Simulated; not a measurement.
Stacking variants in hypothetical P6_3/mmc SnSe2

Start from SnSe2 in the 2H-MoS2 type structure (space group P6_3/mmc, No. 194; a = 3.7697 Å, c = 11.2918 Å; a hypothetical phase, not in the database extracts checked; Se–Sn–Se layers stacked along the Cartesian z axis and pressed close, with Se atoms of neighbouring layers 3.09 Å apart).

Each stacking is fully relaxed; a/√3 is a third of the long diagonal of a hexagonal layer's cell, and shifts in brackets are in units of the in-plane vectors.

Calculations: DFT with PBEsol-D3(BJ), PAW potentials and a 420 eV plane-wave cutoff, no SOC.

Notes on the quantities. energy relative to the base: σ→0; to 0.01 eV only: unlike meshes or grids.

```tsv
change	energy relative to the base	shortest interatomic distance	density
base	0.00 eV/atom	2.779 Å	6.61 g/cm³
one layer a cell, next layer shifted by a/√3 one way, start R3m	-0.01 eV/atom	2.765 Å	6.65 g/cm³
two layers a cell, second turned by 180° and shifted by a/√3 the other way, start P6_3/mmc	-0.02 eV/atom	2.796 Å	6.67 g/cm³
two layers a cell, second shifted by a/√3 one way, start P-6m2	0.00 eV/atom	2.775 Å	6.65 g/cm³
one layer a cell, next layer not shifted, start P-6m2	0.00 eV/atom	2.462 Å	5.61 g/cm³
two layers a cell, second turned by 180° and shifted by a/√3 one way, start P6_3/mmc	+0.04 eV/atom	2.496 Å	5.70 g/cm³
```

In the last two rows, Se atoms of neighbouring layers sit on top of each other and have bonded: the shortest distance there is this Se–Se bond between layers. In the other rows it is the Sn–Se bond within a layer.

Stability against distortions was not tested. The final runs are not spin-polarised.
